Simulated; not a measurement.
**K2S: response to strain**

Start from K₂S in the anti-fluorite structure (space group Fm-3m, No. 225; a = 7.336 Å). Axes: x, y, z lie along the cube axes.

Strains are applied to the cell and any free atomic positions relax.

Calculations: PBEsol, no SOC.

Candidates:
(a) uniaxial strain ε_zz = +1.50 %
(b) uniaxial strain ε_zz = −2.50 %
(c) uniaxial strain ε_zz = +2.00 %

Notes on the quantities. energy relative to the base: free energy F.

Q: Order them by energy relative to the base, highest first.

A: (b) uniaxial strain ε_zz = −2.50 % (+2.4 meV/atom), (c) uniaxial strain ε_zz = +2.00 % (+1.4 meV/atom), (a) uniaxial strain ε_zz = +1.50 % (+0.8 meV/atom)

Whether these cells are dynamically stable was not tested.
